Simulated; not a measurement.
Consider a (001) superlattice of 9 double layers of AlN and 11 of GaN (both in the zinc blende type), in-plane lattice that of AlN; the cell holds Al9N20Ga11 (AlN and GaN held in this type, which need not be the stable form). Offsets are the edge of GaN less that of AlN.

Values marked by level come from PBE (plane waves to 420 eV, PAW); HSE06 (plane waves to 420 eV, PAW). Geometries and values that name no level are of the first. Scalar-relativistic, without spin–orbit coupling; PBE gaps are too small against experiment. Its k-point mesh 8×8×1, Fermi–Dirac width 0.01 eV. HSE06 ran on meshes of its own (6×6×5, 6×6×4); its edges and gaps are taken over the mesh and over extra points off it, mostly where PBE has its edges.

Predict its period, gap and band alignment.


* **period**: 45.62 Å
* **in-plane lattice vector**: 3.113 Å
* **strain of bulk GaN held on this lattice, in plane and along the normal**: -3.20 %, then +3.18 %
* **PBE gap of the superlattice over the mesh and listed points off it**: 1.85 eV
* **valence offset, GaN less AlN (PBE)**: +0.88 eV
* **conduction offset, GaN less AlN (PBE)**: -0.80 eV
* **alignment (PBE)**: type I (straddling)
* **valence offset, GaN less AlN (HSE06 edges on the PBE line-up)**: +0.98 eV
* **conduction offset, GaN less AlN (HSE06 edges on the PBE line-up)**: -0.67 eV
* **alignment (HSE06 edges on the PBE line-up)**: type I (straddling)
